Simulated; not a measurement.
Results of LDA+SOC (PAW) for rock-salt LaN.

Input file:

Input:
```yaml
crystal:
  lattice:
    - [0.0, 2.6525, 2.6525]
    - [2.6525, 0.0, 2.6525]
    - [2.6525, 2.6525, 0.0]
  atoms:
    - { symbol: La, position: [0.0, 0.0, 0.0] }
    - { symbol: N, position: [0.5, 0.5, 0.5] }
basis:
  ecutwfc: 520
  ecutrho_ratio: 4
  xc_grid: 2
kpoints:
  mp_grid: { grid: [18, 18, 18] }
hamiltonian:
  xc: lda
  dispersion: none
  pseudopotentials: { kind: paw }
scf:
  occupations: { method: fermi_dirac, width: 0.05 }
  convergence: { dr2_threshold: 0.0000000002 }
output:
  forces: true
  stress: true
  eigenvalues: true
magnetization:
  noncollinear: true
  spin_orbit: true
```

### Question
How many irreducible k-points, plane waves at Γ does the program set up, and what pressure does the run end with?

### Answer
195 irreducible k-points, 965 plane waves at Γ; P = -6.39 GPa, so the cell is stretched on average and its volume would shrink at this level.

Excerpt of the program's output:

```
Crystal: 2 atoms, lattice volume = 37.325 Å³
Basis set: ecut = 520 eV, 965 PW (Γ), exchange–correlation on 60×60×60 points (8 copies of the dense FFT grid, shifted against one another)
Bands: 24, of which v1, the nominal top of the filled ones, is band 16 counted from 1 (15 counted from 0)
Symmetry: 48 space group operations + 48 with time reversal
k-points: 195 of 5832
Initial density: superposition of atomic densities (chi_scale 0.1, normalization cell, long waves kept (reshape's long-wave potential 0.00 eV rms))
Functional: x = slater, c = lda
spin=Noncollinear: Kerker preconditioning applied to the charge; magnetization (m_x, m_y, m_z) channels mix plain (no charge-response kernel on spin).
SCF 1 converged in 9 iterations: F = -6457.865893 eV  dr2 = 3.33e-12
SCF converged after 9 iterations
Free energy (F): -6457.865893 eV
Internal energy: -6457.864433 eV  (E = F + TS)
E sigma→0 (E₀):  -6457.865163 eV
Fermi energy:    11.384699 eV
--- Forces (eV/Å), atoms counted from 1 ---
  atom   1  La     0.00000000    -0.00000000    -0.00000000
  atom   2  N      0.00000000    -0.00000000     0.00000000
--- Stress (GPa, compression-positive) ---
       -6.388451       0.000000       0.000000
        0.000000      -6.388451       0.000000
       -0.000000       0.000000      -6.388451
  P = ⅓ Tr σ = -6.3885 GPa (-63.885 kbar)
```

The PAW data were made under PBE.

Note: cell and atoms aren't relaxed at this level (pressure -6.4 GPa).
